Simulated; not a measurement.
A 160-atom cell of Si on the Ga site in beta Ga2O3 (PBE cell), charge +1, off equilibrium (a step of a relaxation). Level of theory: HSE06, PAW (plane waves to 420 eV). Γ-point k-points, no spin polarisation. The relaxation began from a geometry prepared with PBE, with small random moves. Other starts of this defect can end lower.

```
160
Lattice="12.455 0.000 0.002 0.000 12.334 0.000 -2.785 0.000 11.420" Properties=species:S:1:pos:R:3 pbc="T T T"
Si     0.022    -0.005     4.533
Ga     1.553     1.585     1.763
Ga     3.275    -0.010     3.926
Ga     4.790     1.531     1.174
Ga     6.224     1.539     4.547
Ga     7.739    -0.006     1.790
Ga     9.511     1.503     3.881
Ga    11.047    -0.022     1.169
O     -0.886     1.404     4.282
O      1.831     0.002     0.670
O      1.291     0.009     3.445
O      3.411     1.501     2.494
O      2.989     1.551     5.120
O      5.797     0.002     1.467
O      5.235    -0.002     4.242
O      8.100     1.532     0.630
O      7.595     1.534     3.232
O      9.659    -0.008     2.498
O      9.214    -0.004     5.080
O     12.052     1.536     1.480
Ga    -1.375    -0.002    10.251
Ga     0.167     1.573     7.513
Ga     1.910    -0.002     9.619
Ga     3.452     1.541     6.894
Ga     4.852     1.535    10.251
Ga     6.382    -0.005     7.509
Ga     8.142     1.538     9.633
Ga     9.684     0.012     6.889
O     -2.368     1.538     9.967
O      0.463     0.002     6.146
O     -0.025    -0.005     8.889
O      2.050     1.520     8.176
O      1.537     1.532    10.785
O      4.441     0.000     7.182
O      3.843    -0.003     9.953
O      6.721     1.539     6.331
O      6.219     1.535     8.938
O      8.295    -0.004     8.202
O      7.811    -0.001    10.811
O     10.675     1.515     7.200
Ga     0.044     3.024     4.543
Ga     1.542     4.639     1.789
Ga     3.300     3.088     3.928
Ga     4.822     4.620     1.177
Ga     6.244     4.625     4.540
Ga     7.746     3.078     1.796
Ga     9.541     4.618     3.912
Ga    11.051     3.085     1.174
O     -0.965     4.591     4.236
O      1.884     3.097     0.615
O      1.402     3.074     3.208
O      3.454     4.619     2.488
O      2.949     4.621     5.094
O      5.799     3.068     1.467
O      5.239     3.086     4.242
O      8.107     4.611     0.626
O      7.620     4.607     3.236
O      9.698     3.047     2.505
O      9.256     3.050     5.077
O     12.047     4.624     1.461
Ga    -1.383     3.092    10.239
Ga     0.146     4.627     7.500
Ga     1.904     3.091     9.636
Ga     3.439     4.628     6.886
Ga     4.849     4.619    10.252
Ga     6.384     3.084     7.506
Ga     8.136     4.621     9.627
Ga     9.671     3.076     6.897
O     -2.374     4.625     9.948
O      0.469     3.048     6.345
O     -0.012     3.086     8.933
O      2.067     4.622     8.193
O      1.561     4.627    10.804
O      4.440     3.087     7.183
O      3.846     3.080     9.952
O      6.736     4.620     6.331
O      6.217     4.622     8.936
O      8.297     3.074     8.199
O      7.794     3.079    10.795
O     10.665     4.620     7.179
Ga     0.008     6.164     4.524
Ga     1.543     7.693     1.786
Ga     3.293     6.165     3.919
Ga     4.819     7.710     1.177
Ga     6.244     7.706     4.539
Ga     7.770     6.169     1.792
Ga     9.539     7.710     3.911
Ga    11.052     6.168     1.163
O     -0.972     7.735     4.232
O      1.891     6.162     0.616
O      1.375     6.162     3.222
O      3.447     7.714     2.492
O      2.946     7.710     5.093
O      5.824     6.164     1.480
O      5.244     6.160     4.245
O      8.104     7.714     0.632
O      7.620     7.718     3.229
O      9.686     6.163     2.483
O      9.216     6.164     5.085
O     12.052     7.701     1.464
Ga    -1.381     6.168    10.239
Ga     0.147     7.698     7.505
Ga     1.909     6.167     9.627
Ga     3.440     7.706     6.884
Ga     4.845     7.710    10.244
Ga     6.383     6.164     7.497
Ga     8.130     7.702     9.628
Ga     9.664     6.162     6.888
O     -2.383     7.703     9.950
O      0.482     6.162     6.321
O     -0.013     6.165     8.931
O      2.060     7.711     8.195
O      1.563     7.700    10.798
O      4.441     6.167     7.174
O      3.854     6.169     9.953
O      6.733     7.707     6.326
O      6.219     7.707     8.937
O      8.290     6.162     8.192
O      7.781     6.168    10.794
O     10.662     7.705     7.173
Ga     0.045     9.266     4.515
Ga     1.529    10.725     1.756
Ga     3.294     9.241     3.924
Ga     4.788    10.796     1.173
Ga     6.230    10.791     4.541
Ga     7.749     9.249     1.798
Ga     9.499    10.782     3.908
Ga    11.049     9.238     1.170
O     -0.893    10.929     4.285
O      1.888     9.232     0.609
O      1.353     9.238     3.218
O      3.405    10.822     2.492
O      2.966    10.758     5.079
O      5.803     9.259     1.469
O      5.236     9.251     4.238
O      8.107    10.792     0.630
O      7.595    10.791     3.227
O      9.698     9.276     2.503
O      9.257     9.283     5.084
O     12.044    10.753     1.503
Ga    -1.382     9.238    10.242
Ga     0.120    10.775     7.533
Ga     1.902     9.247     9.637
Ga     3.446    10.789     6.891
Ga     4.850    10.795    10.250
Ga     6.377     9.246     7.504
Ga     8.136    10.787     9.633
Ga     9.674     9.250     6.895
O     -2.363    10.791     9.961
O      0.489     9.275     6.306
O     -0.007     9.245     8.933
O      2.048    10.815     8.173
O      1.534    10.800    10.787
O      4.438     9.244     7.181
O      3.842     9.250     9.955
O      6.726    10.790     6.337
O      6.218    10.794     8.944
O      8.297     9.258     8.196
O      7.798     9.255    10.799
O     10.671    10.768     7.183
```

Problem. Which atoms (counted from 1) feel the largest forces, and how much energy is released by the end of this relaxation?

Solution. 
| atom | Fx | Fy | Fz | size (eV/Å) |
|---|---|---|---|---|
| O9 | 0.52 | -0.91 | -0.01 | 1.05 |
| O129 | 0.64 | 0.70 | -0.03 | 0.95 |
Relaxation lowers the energy by 0.47 eV.
